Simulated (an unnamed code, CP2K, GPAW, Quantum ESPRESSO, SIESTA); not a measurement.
## a (100) slab of Au (cut from a parent of space group no. 225; 4 atoms in the cell) computed with different codes at matched settings

Self-consistent single point.

```yaml
crystal:
  lattice:
    - [2.96901, 0.00000, 0.00000]
    - [-2.96901, 2.96901, 0.00000]
    - [0.00000, 0.00000, 22.25690]
  atoms:
    - { symbol: Au, position: [0.00000, 0.00000, 0.45315] }
    - { symbol: Au, position: [0.00000, 0.50000, 0.35944] }
    - { symbol: Au, position: [0.00000, 0.00000, 0.64056] }
    - { symbol: Au, position: [0.00000, 0.50000, 0.54685] }
```

Shared settings, as the unnamed code writes them: kpoints.mp_grid.grid = 10 10 1; scf.occupations.method = gaussian; scf.occupations.width = 0.136 eV. Potentials and cutoffs stand in the table.

| code | model | largest force (eV/Å) | cutoff |
|---|---|---|---|
| CP2K | PBEsol, GPW, DZVP-MOLOPT-SR-GTH basis, GTH-PBE potentials (GTH_POTENTIALS) | 0.360 | grid 500 Ry |
| unnamed code | PBEsol, PAW files made with PBE | 0.715 | 420 eV |
| Quantum ESPRESSO | PBEsol, SSSP 1.1.2 efficiency (PBE) pseudopotentials | 0.750 | 60 Ry |
| SIESTA | GGA PBEsol, numerical atomic orbitals TZP, PseudoDojo PBEsol standard norm-conserving potentials (rewritten from UPF to PSML) | 1.002 | grid 300 Ry |
| GPAW | PBEsol, GPAW PAW datasets PBEsol (made by gpaw-setup) | 0.608 | 550 eV |

Size of the force on each atom (eV/Å): Sizes of forces hide their directions.

```tsv
code	Au1	Au2	Au3	Au4
CP2K	0.052	0.360	0.360	0.052
unnamed code	0.073	0.715	0.715	0.073
Quantum ESPRESSO	0.068	0.750	0.750	0.068
SIESTA	0.135	1.002	1.002	0.135
GPAW	0.078	0.608	0.608	0.078
```

On the unnamed code's run: spin-orbit coupling is off.

The spread over the programs that give each value: largest force within 0.642 eV/Å.

CP2K and SIESTA use small atom-centred bases, whose incompleteness enters pressures, forces and empty levels differently from a plane-wave cutoff. In the force vectors, CP2K (by 0.355), SIESTA (by 0.287) and GPAW (by 0.107) lie more than 0.08 eV/Å from the median of the plane-wave programs.

The starting cell comes from a database of computed structures (which also holds hypothetical and non-ambient phases and stackings), without a prior relaxation at this level. The slab is cut from that crystal, and its faces are unrelaxed. Its lattice was rescaled in the plane by a random factor within 2.5 % of one.

Left out of this page: Elk (not drawn, or without a comparable value).

Keys are those of the unnamed code.
